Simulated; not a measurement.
For MgCl2 (R-3m, No. 166), PBEsol (plane waves, PAW) gives:

```
Item                    Value
-------------------  --------
lattice constant a    3.621 Å
lattice parameter c  18.976 Å
```

**Question.** What does r²SCAN+rVV10 (plane waves, PAW) give for the same quantities?

**Answer.** 
- lattice constant a: 3.624 Å (rises by 0.1 %)
- lattice parameter c: 17.521 Å (shrinks by 7.7 %)

Changes are worked out from the printed values.

Unless a cell is named, each level is at its own relaxed cell (PBEsol 23.94, r²SCAN+rVV10 22.14 Å³/atom).

Caveats: the relaxation could not lower the start's symmetry, so the cell can be a saddle point above a distorted one (PBEsol, r²SCAN+rVV10). The program's density-functional and Hartree–Fock values are scalar-relativistic unless marked +SOC, with PAW data made under PBE.
